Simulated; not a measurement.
Results of r²SCAN+rVV10 (PAW) for spinel ZnAl2O4.

Input:

Input:
```yaml
crystal:
  lattice:
    - [0.0, 3.9766260952, 3.9766260952]
    - [3.9766260952, 0.0, 3.9766260952]
    - [3.9766260952, 3.9766260952, 0.0]
  atoms:
    - { symbol: Al, position: [0.625, 0.125, 0.625] }
    - { symbol: Al, position: [0.125, 0.625, 0.625] }
    - { symbol: Al, position: [0.625, 0.625, 0.125] }
    - { symbol: Al, position: [0.625, 0.625, 0.625] }
    - { symbol: Zn, position: [0.0, 0.0, 0.0] }
    - { symbol: Zn, position: [0.25, 0.25, 0.25] }
    - { symbol: O, position: [0.3890501954, 0.8328494138, 0.3890501954] }
    - { symbol: O, position: [0.4171505862, 0.8609498046, 0.8609498046] }
    - { symbol: O, position: [0.3890501954, 0.3890501954, 0.8328494138] }
    - { symbol: O, position: [0.8609498046, 0.4171505862, 0.8609498046] }
    - { symbol: O, position: [0.3890501954, 0.3890501954, 0.3890501954] }
    - { symbol: O, position: [0.8609498046, 0.8609498046, 0.8609498046] }
    - { symbol: O, position: [0.8328494138, 0.3890501954, 0.3890501954] }
    - { symbol: O, position: [0.8609498046, 0.8609498046, 0.4171505862] }
basis:
  ecutwfc: 560
  ecutrho_ratio: 4
  xc_grid: 3
kpoints:
  mp_grid: { grid: [8, 8, 8] }
hamiltonian:
  xc: r2scan
  dispersion: rvv10
  pseudopotentials: { kind: paw }
scf:
  occupations: { method: fermi_dirac, width: 0.01 }
output:
  forces: true
  stress: true
  eigenvalues: true
relax:
  f_tol: 0.004
  escape_saddle: false
  max_steps: 80
```

The run printed, among other lines:

```
WARN output.stress: scf.convergence.dr2_threshold = 1.6e-8 eV (the default of a walk held to its f_tol) is looser than the 1.4e-9 eV advised for a printed …
Relaxation: its limit of steps is 80 (relax.max_steps)
Crystal: 14 atoms, lattice volume = 125.769 Å³
Basis set: ecut = 560 eV, 3767 PW (Γ), exchange–correlation on 135×135×135 points (27 copies of the dense FFT grid, shifted against one another)
Bands: 56, of which v1, the nominal top of the filled ones, is band 42 counted from 1 (41 counted from 0)
Symmetry: 48 space group operations
Space group: Fd-3m (ITA 227), of the structure as read, at distance tolerance 5.0e-5 Å
k-points: 29 of 512
Functional: x = r2scan, c = r2scan + rvv10(b = 11.95, C = 0.0093); τ floored in thin density (d = 2e-4 eV/Å³)
SCF iter   1: F=—  HF=-13374.692952 eV  |F-HF|=—  |Δ(HF+E_count)|=         —  Δρ=1.26e-2  dr2=1.08e-1  dr2_τ=7.94e-1
SCF iter   2: F=—  HF=-13375.321559 eV  |F-HF|=—  |Δ(HF+E_count)|=   6.29e-1  Δρ=5.20e-3  dr2=2.65e-2  dr2_τ=1.18e-3
  ...
SCF 1 converged in 8 iterations: F = -13375.313249 eV  dr2 = 3.23e-8
Crystal: 14 atoms, lattice volume = 125.769 Å³
Initial density: handed on by an earlier stage of this run
  ...
SCF iter   1: F=—  HF=-13375.317149 eV  |F-HF|=—  |Δ(HF+E_count)|=         —  Δρ=2.42e-6  dr2=4.37e-9  dr2_τ=1.04e-10
SCF iter   2: F=-13375.317149 eV  HF=-13375.317149 eV  |F-HF|=1.02e-9  |Δ(HF+E_count)|=   2.63e-9  Δρ=9.20e-7  dr2=6.84e-10  dr2_τ=4.34e-11
SCF 5 converged in 2 iterations: F = -13375.317149 eV  dr2 = 6.84e-10
SCF converged after 2 iterations
Free energy (F): -13375.317149 eV
Internal energy: -13375.317149 eV  (E = F + TS)
E sigma→0 (E₀):  -13375.317149 eV
Fermi energy:    10.428358 eV
--- Forces (eV/Å), atoms counted from 1 ---
  atom   1  Al    -0.00000000     0.00000000     0.00000000
  atom   2  Al     0.00000000    -0.00000000     0.00000000
  atom   3  Al     0.00000000     0.00000000     0.00000000
  atom   4  Al     0.00000000     0.00000000     0.00000000
  atom   5  Zn     0.00000000     0.00000000    -0.00000000
  atom   6  Zn    -0.00000000     0.00000000    -0.00000000
  atom   7  O     -0.00019175     0.00019175    -0.00019175
  atom   8  O     -0.00019175     0.00019175     0.00019175
  atom   9  O     -0.00019175    -0.00019175     0.00019175
  atom  10  O      0.00019175    -0.00019175     0.00019175
  atom  11  O      0.00019175     0.00019175     0.00019175
  atom  12  O     -0.00019175    -0.00019175    -0.00019175
  atom  13  O      0.00019175    -0.00019175    -0.00019175
  atom  14  O      0.00019175     0.00019175    -0.00019175
--- Stress (GPa, compression-positive) ---
        9.607655       0.000000       0.000000
        0.000000       9.607655      -0.000000
       -0.000000      -0.000000       9.607655
  P = ⅓ Tr σ = 9.6077 GPa (96.077 kbar)
```

The cell is one volume of an energy–volume scan, off the minimum.

The PAW data were made under PBE.

The result took about 60 core-seconds (a rough figure).

The program is an electronic-structure code.
